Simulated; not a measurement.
Cell and atoms of liquid or glassy (it is in mid-quench) Sn30O60: The frame is taken from the quench, at a set temperature of 1667 K (mean kinetic temperature of the ramp that ends there 1770 K), run with the CHGNet potential and a short-range wall. O atoms were pushed apart under 1.9 Å during the dynamics, to hinder bonds among them. The volume is set by the preparation, not predicted. It is a model cell: composition and starting density were chosen by hand, and all elements were melted together. Levels lie close to the Fermi energy in this frame, and no moments were tried. The stretch lasted under a few ps.

```yaml
crystal:
  lattice:
    - [10.54981, 0.00000, 0.00000]
    - [0.00000, 10.54981, 0.00000]
    - [0.00000, 0.00000, 10.54981]
  atoms:
    - { symbol: Sn, position: [0.90794, 0.25187, 0.90926] }
    - { symbol: Sn, position: [0.80153, 0.81071, 0.07366] }
    - { symbol: Sn, position: [0.25668, 0.15459, 0.22741] }
    - { symbol: Sn, position: [0.25885, 0.79702, 0.75802] }
    - { symbol: Sn, position: [0.93503, 0.35155, 0.58396] }
    - { symbol: Sn, position: [0.66830, 0.09555, 0.67747] }
    - { symbol: Sn, position: [0.22129, 0.46687, 0.77667] }
    - { symbol: Sn, position: [0.83909, 0.60818, 0.32247] }
    - { symbol: Sn, position: [0.42874, 0.23156, 0.51619] }
    - { symbol: Sn, position: [0.08231, 0.66317, 0.48880] }
    - { symbol: Sn, position: [0.39475, 0.58143, 0.49842] }
    - { symbol: Sn, position: [0.96439, 0.24026, 0.26627] }
    - { symbol: Sn, position: [0.93513, 0.60444, 0.77292] }
    - { symbol: Sn, position: [0.45949, 0.86939, 0.48903] }
    - { symbol: Sn, position: [0.95331, 0.92908, 0.67613] }
    - { symbol: Sn, position: [0.64075, 0.76734, 0.74730] }
    - { symbol: Sn, position: [0.22876, 0.16008, 0.75992] }
    - { symbol: Sn, position: [0.23813, 0.44669, 0.26392] }
    - { symbol: Sn, position: [0.63331, 0.39347, 0.72037] }
    - { symbol: Sn, position: [0.67938, 0.07819, 0.17688] }
    - { symbol: Sn, position: [0.67046, 0.52780, 0.01068] }
    - { symbol: Sn, position: [0.08299, 0.96940, 0.01928] }
    - { symbol: Sn, position: [0.08536, 0.65894, 0.06050] }
    - { symbol: Sn, position: [0.47197, 0.24826, 0.02771] }
    - { symbol: Sn, position: [0.62034, 0.44339, 0.31243] }
    - { symbol: Sn, position: [0.16669, 0.03545, 0.47295] }
    - { symbol: Sn, position: [0.44071, 0.96957, 0.91721] }
    - { symbol: Sn, position: [0.80749, 0.92577, 0.38477] }
    - { symbol: Sn, position: [0.37928, 0.87752, 0.20042] }
    - { symbol: Sn, position: [0.37865, 0.60922, 0.98310] }
    - { symbol: O, position: [0.08884, 0.06231, 0.65854] }
    - { symbol: O, position: [0.44339, 0.07254, 0.15834] }
    - { symbol: O, position: [0.04095, 0.81975, 0.14831] }
    - { symbol: O, position: [0.34204, 0.32065, 0.15095] }
    - { symbol: O, position: [0.26655, 0.58432, 0.16298] }
    - { symbol: O, position: [0.74396, 0.53159, 0.18541] }
    - { symbol: O, position: [0.26431, 0.61303, 0.68745] }
    - { symbol: O, position: [0.91337, 0.22866, 0.10007] }
    - { symbol: O, position: [0.10969, 0.15379, 0.92300] }
    - { symbol: O, position: [0.35211, 0.43654, 0.91445] }
    - { symbol: O, position: [0.33699, 0.01247, 0.34685] }
    - { symbol: O, position: [0.97352, 0.97215, 0.46356] }
    - { symbol: O, position: [0.08257, 0.54788, 0.89275] }
    - { symbol: O, position: [0.37695, 0.17157, 0.88135] }
    - { symbol: O, position: [0.76021, 0.94806, 0.57428] }
    - { symbol: O, position: [0.70966, 0.54217, 0.44433] }
    - { symbol: O, position: [0.44466, 0.75012, 0.81996] }
    - { symbol: O, position: [0.62638, 0.98356, 0.33652] }
    - { symbol: O, position: [0.27732, 0.32823, 0.67553] }
    - { symbol: O, position: [0.51584, 0.55102, 0.10365] }
    - { symbol: O, position: [0.47335, 0.74830, 0.34303] }
    - { symbol: O, position: [0.22307, 0.73501, 0.93572] }
    - { symbol: O, position: [0.57804, 0.26387, 0.39228] }
    - { symbol: O, position: [0.90444, 0.67845, 0.01414] }
    - { symbol: O, position: [0.82049, 0.49026, 0.68175] }
    - { symbol: O, position: [0.65416, 0.57467, 0.81661] }
    - { symbol: O, position: [0.52726, 0.48490, 0.60564] }
    - { symbol: O, position: [0.82519, 0.98671, 0.08454] }
    - { symbol: O, position: [0.19719, 0.50882, 0.45618] }
    - { symbol: O, position: [0.57920, 0.36264, 0.89609] }
    - { symbol: O, position: [0.99237, 0.91344, 0.85417] }
    - { symbol: O, position: [0.25285, 0.83288, 0.55865] }
    - { symbol: O, position: [0.10734, 0.05874, 0.20555] }
    - { symbol: O, position: [0.76465, 0.80193, 0.25084] }
    - { symbol: O, position: [0.09890, 0.18466, 0.38978] }
    - { symbol: O, position: [0.03448, 0.31509, 0.74967] }
    - { symbol: O, position: [0.42536, 0.49892, 0.33817] }
    - { symbol: O, position: [0.88640, 0.74179, 0.45891] }
    - { symbol: O, position: [0.45788, 0.79559, 0.04376] }
    - { symbol: O, position: [0.52118, 0.04108, 0.54825] }
    - { symbol: O, position: [0.03044, 0.52565, 0.62783] }
    - { symbol: O, position: [0.29625, 0.10583, 0.58042] }
    - { symbol: O, position: [0.59527, 0.10414, 0.99826] }
    - { symbol: O, position: [0.26026, 0.94969, 0.06612] }
    - { symbol: O, position: [0.82430, 0.76907, 0.71769] }
    - { symbol: O, position: [0.62953, 0.27293, 0.18423] }
    - { symbol: O, position: [0.93833, 0.39115, 0.39445] }
    - { symbol: O, position: [0.81082, 0.12672, 0.30640] }
    - { symbol: O, position: [0.12659, 0.32741, 0.19047] }
    - { symbol: O, position: [0.69447, 0.73579, 0.95242] }
    - { symbol: O, position: [0.51415, 0.69901, 0.60468] }
    - { symbol: O, position: [0.85152, 0.45195, 0.91488] }
    - { symbol: O, position: [0.01774, 0.59923, 0.28158] }
    - { symbol: O, position: [0.07967, 0.75290, 0.67999] }
    - { symbol: O, position: [0.59519, 0.95254, 0.76693] }
    - { symbol: O, position: [0.75114, 0.27103, 0.61026] }
    - { symbol: O, position: [0.51405, 0.22141, 0.68736] }
    - { symbol: O, position: [0.28608, 0.97023, 0.82574] }
    - { symbol: O, position: [0.29170, 0.27117, 0.37727] }
    - { symbol: O, position: [0.78084, 0.14298, 0.84205] }
```

The numbers are results of PBE, scalar-relativistic without spin-orbit coupling (plane waves to 420 eV, PAW), not measurements. Sampling: the zone centre alone; Fermi-Dirac width 0.1 eV; no spin polarisation. One k-point is coarse where levels lie close to the Fermi energy, as here: forces can move by some tenths of an eV/Å on a denser mesh.

What static pressure (without the ions' kinetic part) does the frame have on this sampling and cutoff?

6.33 GPa

Give the forces on the atoms.


```json
[
 {"atom": "Sn1", "Fx": "2.54", "Fy": "1.80", "Fz": "0.83"},
 {"atom": "Sn2", "Fx": "0.69", "Fy": "1.42", "Fz": "-0.70"},
 {"atom": "Sn3", "Fx": "2.39", "Fy": "2.39", "Fz": "-1.35"},
 {"atom": "Sn4", "Fx": "-0.26", "Fy": "-1.64", "Fz": "-1.62"},
 {"atom": "Sn5", "Fx": "-0.95", "Fy": "1.31", "Fz": "0.56"},
 {"atom": "Sn6", "Fx": "0.84", "Fy": "1.63", "Fz": "-1.26"},
 {"atom": "Sn7", "Fx": "-2.17", "Fy": "-1.79", "Fz": "1.52"},
 {"atom": "Sn8", "Fx": "1.00", "Fy": "2.09", "Fz": "2.34"},
 {"atom": "Sn9", "Fx": "0.63", "Fy": "-0.16", "Fz": "-0.87"},
 {"atom": "Sn10", "Fx": "-1.28", "Fy": "0.01", "Fz": "0.89"},
 {"atom": "Sn11", "Fx": "0.51", "Fy": "-0.28", "Fz": "2.97"},
 {"atom": "Sn12", "Fx": "0.99", "Fy": "0.02", "Fz": "2.38"},
 {"atom": "Sn13", "Fx": "-1.34", "Fy": "0.87", "Fz": "1.83"},
 {"atom": "Sn14", "Fx": "0.48", "Fy": "1.34", "Fz": "0.96"},
 {"atom": "Sn15", "Fx": "-1.13", "Fy": "-1.34", "Fz": "-1.48"},
 {"atom": "Sn16", "Fx": "-1.43", "Fy": "-2.74", "Fz": "1.74"},
 {"atom": "Sn17", "Fx": "-1.54", "Fy": "-0.22", "Fz": "0.73"},
 {"atom": "Sn18", "Fx": "0.91", "Fy": "-2.74", "Fz": "4.25"},
 {"atom": "Sn19", "Fx": "1.33", "Fy": "1.03", "Fz": "-0.08"},
 {"atom": "Sn20", "Fx": "-0.97", "Fy": "2.02", "Fz": "-0.26"},
 {"atom": "Sn21", "Fx": "2.40", "Fy": "-0.40", "Fz": "-4.96"},
 {"atom": "Sn22", "Fx": "-1.49", "Fy": "1.62", "Fz": "0.41"},
 {"atom": "Sn23", "Fx": "0.50", "Fy": "-0.61", "Fz": "1.16"},
 {"atom": "Sn24", "Fx": "0.85", "Fy": "2.04", "Fz": "0.02"},
 {"atom": "Sn25", "Fx": "-2.94", "Fy": "-3.34", "Fz": "0.28"},
 {"atom": "Sn26", "Fx": "-2.00", "Fy": "-2.19", "Fz": "0.38"},
 {"atom": "Sn27", "Fx": "3.16", "Fy": "0.15", "Fz": "2.16"},
 {"atom": "Sn28", "Fx": "0.26", "Fy": "1.46", "Fz": "1.25"},
 {"atom": "Sn29", "Fx": "1.14", "Fy": "0.27", "Fz": "-0.18"},
 {"atom": "Sn30", "Fx": "1.02", "Fy": "2.09", "Fz": "0.86"},
 {"atom": "O31", "Fx": "-0.67", "Fy": "-0.15", "Fz": "-0.39"},
 {"atom": "O32", "Fx": "-0.72", "Fy": "-0.12", "Fz": "-0.06"},
 {"atom": "O33", "Fx": "0.46", "Fy": "1.30", "Fz": "-0.77"},
 {"atom": "O34", "Fx": "1.93", "Fy": "-1.56", "Fz": "-1.57"},
 {"atom": "O35", "Fx": "-1.00", "Fy": "5.01", "Fz": "-4.39"},
 {"atom": "O36", "Fx": "-0.22", "Fy": "-1.13", "Fz": "-0.48"},
 {"atom": "O37", "Fx": "2.21", "Fy": "1.52", "Fz": "-2.20"},
 {"atom": "O38", "Fx": "-1.90", "Fy": "0.20", "Fz": "-4.40"},
 {"atom": "O39", "Fx": "-0.91", "Fy": "-0.46", "Fz": "0.33"},
 {"atom": "O40", "Fx": "-1.12", "Fy": "1.05", "Fz": "-0.35"},
 {"atom": "O41", "Fx": "-1.48", "Fy": "-2.16", "Fz": "1.50"},
 {"atom": "O42", "Fx": "2.04", "Fy": "-0.37", "Fz": "1.01"},
 {"atom": "O43", "Fx": "0.09", "Fy": "-0.63", "Fz": "-0.18"},
 {"atom": "O44", "Fx": "0.69", "Fy": "-0.95", "Fz": "1.19"},
 {"atom": "O45", "Fx": "0.56", "Fy": "1.01", "Fz": "1.33"},
 {"atom": "O46", "Fx": "-0.08", "Fy": "-0.05", "Fz": "-1.10"},
 {"atom": "O47", "Fx": "-0.51", "Fy": "0.60", "Fz": "0.58"},
 {"atom": "O48", "Fx": "-0.51", "Fy": "-0.93", "Fz": "-0.50"},
 {"atom": "O49", "Fx": "0.34", "Fy": "-1.16", "Fz": "-1.06"},
 {"atom": "O50", "Fx": "-0.73", "Fy": "-0.28", "Fz": "0.14"},
 {"atom": "O51", "Fx": "-1.79", "Fy": "1.20", "Fz": "-0.19"},
 {"atom": "O52", "Fx": "0.09", "Fy": "-0.87", "Fz": "1.30"},
 {"atom": "O53", "Fx": "-0.61", "Fy": "1.02", "Fz": "1.18"},
 {"atom": "O54", "Fx": "1.61", "Fy": "-3.06", "Fz": "-1.56"},
 {"atom": "O55", "Fx": "-1.70", "Fy": "-1.99", "Fz": "-1.36"},
 {"atom": "O56", "Fx": "-1.07", "Fy": "-0.13", "Fz": "-0.71"},
 {"atom": "O57", "Fx": "-2.34", "Fy": "-1.14", "Fz": "-1.91"},
 {"atom": "O58", "Fx": "0.24", "Fy": "1.79", "Fz": "-0.22"},
 {"atom": "O59", "Fx": "1.92", "Fy": "1.16", "Fz": "-1.08"},
 {"atom": "O60", "Fx": "0.61", "Fy": "-0.27", "Fz": "2.97"},
 {"atom": "O61", "Fx": "0.48", "Fy": "-0.36", "Fz": "2.77"},
 {"atom": "O62", "Fx": "1.73", "Fy": "0.95", "Fz": "-2.03"},
 {"atom": "O63", "Fx": "-2.62", "Fy": "-1.00", "Fz": "-1.41"},
 {"atom": "O64", "Fx": "-0.11", "Fy": "-2.85", "Fz": "1.19"},
 {"atom": "O65", "Fx": "-0.81", "Fy": "0.66", "Fz": "1.45"},
 {"atom": "O66", "Fx": "-0.63", "Fy": "-0.62", "Fz": "0.11"},
 {"atom": "O67", "Fx": "1.10", "Fy": "-0.92", "Fz": "-0.66"},
 {"atom": "O68", "Fx": "1.28", "Fy": "-0.78", "Fz": "0.03"},
 {"atom": "O69", "Fx": "0.11", "Fy": "1.35", "Fz": "1.29"},
 {"atom": "O70", "Fx": "-0.18", "Fy": "-0.74", "Fz": "-0.78"},
 {"atom": "O71", "Fx": "1.58", "Fy": "0.11", "Fz": "-1.80"},
 {"atom": "O72", "Fx": "1.47", "Fy": "0.74", "Fz": "1.14"},
 {"atom": "O73", "Fx": "0.27", "Fy": "-1.61", "Fz": "-1.07"},
 {"atom": "O74", "Fx": "1.96", "Fy": "-0.12", "Fz": "-0.05"},
 {"atom": "O75", "Fx": "1.77", "Fy": "-0.72", "Fz": "0.43"},
 {"atom": "O76", "Fx": "-0.56", "Fy": "1.22", "Fz": "-1.61"},
 {"atom": "O77", "Fx": "-0.66", "Fy": "-0.59", "Fz": "0.43"},
 {"atom": "O78", "Fx": "1.49", "Fy": "-0.48", "Fz": "1.24"},
 {"atom": "O79", "Fx": "-2.62", "Fy": "-0.89", "Fz": "-0.45"},
 {"atom": "O80", "Fx": "-2.34", "Fy": "0.17", "Fz": "-0.37"},
 {"atom": "O81", "Fx": "0.00", "Fy": "3.55", "Fz": "-2.24"},
 {"atom": "O82", "Fx": "-0.76", "Fy": "-1.06", "Fz": "1.13"},
 {"atom": "O83", "Fx": "1.89", "Fy": "0.28", "Fz": "-0.49"},
 {"atom": "O84", "Fx": "-2.31", "Fy": "1.27", "Fz": "-0.17"},
 {"atom": "O85", "Fx": "-1.57", "Fy": "-1.37", "Fz": "2.39"},
 {"atom": "O86", "Fx": "0.37", "Fy": "-0.95", "Fz": "0.01"},
 {"atom": "O87", "Fx": "1.49", "Fy": "0.91", "Fz": "0.55"},
 {"atom": "O88", "Fx": "-2.25", "Fy": "-0.36", "Fz": "-2.48"},
 {"atom": "O89", "Fx": "1.62", "Fy": "0.83", "Fz": "1.26"},
 {"atom": "O90", "Fx": "-0.73", "Fy": "-1.16", "Fz": "-1.61"}
]
```
(forces in eV/Å)
